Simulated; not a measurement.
Subject: the energy of the reaction as written. Reaction: 2 cell B → cell A. Negative: the products are lower in energy.

Cell A: a slab of PtSe2 (CdI2 type, P-3m1) cut along (0001), 6 atoms, hexagonal cell of 3.77 Å (12.3 Å²), symmetry P-3m1, 7.5 Å thick under 16 Å of vacuum, in-plane vectors held at the crystal's; planes from bottom to top: (Se | Pt | Se) × 2, in two layers with no bond between them; all atoms within 0.5 Å of the crystal's sites, so no reconstruction; spin state with PBE: run without spin, k-point mesh 9×9×1.
```
CELL_PARAMETERS angstrom
      3.77122     0.00000     0.00000
     -1.88561     3.26597     0.00000
      0.00000     0.00000    23.00059
ATOMIC_POSITIONS crystal
  Pt 0.00000 0.00000 0.39398
  Se 0.66667 0.33333 0.33747
  Se 0.33333 0.66667 0.44919
  Pt 0.00000 0.00000 0.60602
  Se 0.66667 0.33333 0.55081
  Se 0.33333 0.66667 0.66253
```

Cell B: a layer of PtSe2 (CdI2 type, P-3m1), 3 atoms, hexagonal cell of 3.77 Å (12.3 Å²), symmetry P-3m1, 2.6 Å thick under 16 Å of vacuum, in-plane vectors held at the crystal's; planes from bottom to top: Se | Pt | Se; all atoms within 0.5 Å of the crystal's sites, so no reconstruction; spin state with PBE: run without spin, k-point mesh 9×9×1.
```xyz
3
Lattice="3.7712 0.0000 0.0000 -1.8856 3.2660 0.0000 0.0000 0.0000 18.1752" Properties=species:S:1:pos:R:3 pbc="T T T"
Pt     0.0000     0.0000     9.0876
Se     1.8856     1.0887     7.7984
Se     0.0000     2.1773    10.3768
```

Computed with an electronic-structure code (plane waves, PAW), the program's default PAW set, cutoff 420 eV, 500 eV for r2SCAN. The structures are at rest with PBE+D3(BJ), within the held lattices; other levels are single points on them. HSE06 runs on coarser k-point meshes, mended by the PBE difference between the two meshes. Neutral cells; Fermi-Dirac smearing of at most 0.05 eV in the solids, energies taken to zero width. The lattices are those relaxed with PBE+D3(BJ), so at other levels the solids can be strained, which adds to the spread. A dispersion term (D3(BJ), or D4 for r2SCAN) was computed beside these levels and is taken off wherever the name lacks it. Nuclei at rest; no vibrational terms. No structure search was made; lower ones may exist. The runs are scalar-relativistic, without spin-orbit coupling. No correction for cell size.

**Question.** Estimate the value that PBE returns for this input.

**Answer.** 0.09 eV, for 2 cell B → cell A.

**Question.** How does the value move with the functional?

**Answer.** 
| Functional | value (eV) | less PBE |
|---|---|---|
| PBE+D3(BJ) | -0.46 | -0.55 |
| r2SCAN | 0.01 | -0.08 |
| r2SCAN+D4 | -0.22 | -0.31 |
| HSE06 | 0.11 | 0.02 |

The levels span 0.57 eV, from PBE+D3(BJ) (-0.46) to HSE06 (0.11). They disagree on the sign.

The program is an electronic-structure code.
